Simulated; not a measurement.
Terminations of the (100) surface of silicon, measured from the surface '2 pairs of surface atoms bonded, H on every dangling bond'. Atoms come from or go to: B: alpha boron, Cl: ½ Cl2(g), Ge: germanium, H: ½ H2(g), N: ½ N2(g), S: ⅛ S8(g), Si: silicon. ΔE is the energy of forming the row's surface from that one (negative: more stable at these reservoirs); the vacuum level's shift is aligned on the shared bottom. No zero-point or thermal terms. These are constructed structures in small cells; real faces may alloy, dewet or reconstruct in larger ones, and not all known structures of the face are among them. Slabs of about 16 Å, Fermi-Dirac smearing of 0.025 eV. Bottom of the slabs: built like the top, H on every dangling bond, free. Relaxed from the named starts with such symmetry as they have, on meshes of like density; energies extrapolated to zero smearing; spin only where a row says so; no spin-orbit coupling, no U. Brackets mark spin-polarised runs, whose order is one that fits the cell. Where a second, spin-polarised start was run, the lower counts. A dash marks a value that is undefined for that row (no clear gap, or no work function of a gapped slab) or was not read reliably on its mesh.

These are PBE (plane waves to 420 eV, PAW) values and carry that method's errors.

```tsv
surface	atoms added per 1x1	ΔE per 1x1 (eV)	slab gap (eV)	shift of the vacuum level (eV)	work function (eV)
2 pairs of surface atoms bonded, Ge on all atoms bonded under the surface atoms, no caps	+1 Ge, -1 H, -1 Si	(withheld)	(withheld)	0.40	–
2 pairs of surface atoms bonded, H on a paired Si at depth 0.0 Å, Cl on the other 3 dangling bonds	+0.75 Cl, -0.75 H	-1.17	0.98	0.91	–
2 pairs of surface atoms bonded, Cl on both atoms of one pair (paired Si at depth 0.0 Å) alone	+0.5 Cl, -1 H	-0.30	0.66	0.81	–
2 pairs of surface atoms bonded, B on one of 4 atoms under the surface, no caps [spin start, no net moment]	+0.25 B, -1 H, -0.25 Si	1.04	–	0.00	4.52
2 pairs of surface atoms bonded, Cl on every dangling bond	+1 Cl, -1 H	(withheld)	0.95	1.06	–
2 pairs of surface atoms bonded, one Cl, on a paired Si at depth 0.0 Å [spin, 1.0 μB a cell]	+0.25 Cl, -1 H	0.36	–	0.58	–
2 pairs of surface atoms bonded, B on one of 4 atoms under the surface, Cl on every dangling bond [spin start, no net moment]	+0.25 B, +1 Cl, -1 H, -0.25 Si	(withheld)	–	1.47	6.30
2 pairs of surface atoms bonded, Ge on all atoms bonded under the surface atoms, H on every dangling bond	+1 Ge, -1 Si	0.05	0.95	-0.02	–
unpaired: 0 pairs of surface atoms bonded, H on every dangling bond (like top atoms buckled by 1.2 Å)	+1 H	0.07	1.03	-0.01	–
2 pairs of surface atoms bonded, SH on every dangling bond	+1 S	-0.68	0.79	0.44	–
2 pairs of surface atoms bonded, NH2 on every dangling bond	+1 H, +1 N	-1.06	(withheld)	-1.04	–
```

**Question.** Fill in the missing entries.

**Answer.** 
- 2 pairs of surface atoms bonded, Ge on all atoms bonded under the surface atoms, no caps, ΔE per 1x1 (eV): 1.00
- 2 pairs of surface atoms bonded, Ge on all atoms bonded under the surface atoms, no caps, slab gap (eV): 0.46
- 2 pairs of surface atoms bonded, Cl on every dangling bond, ΔE per 1x1 (eV): -1.54
- 2 pairs of surface atoms bonded, B on one of 4 atoms under the surface, Cl on every dangling bond [spin start, no net moment], ΔE per 1x1 (eV): -1.26
- 2 pairs of surface atoms bonded, NH2 on every dangling bond, slab gap (eV): 0.88
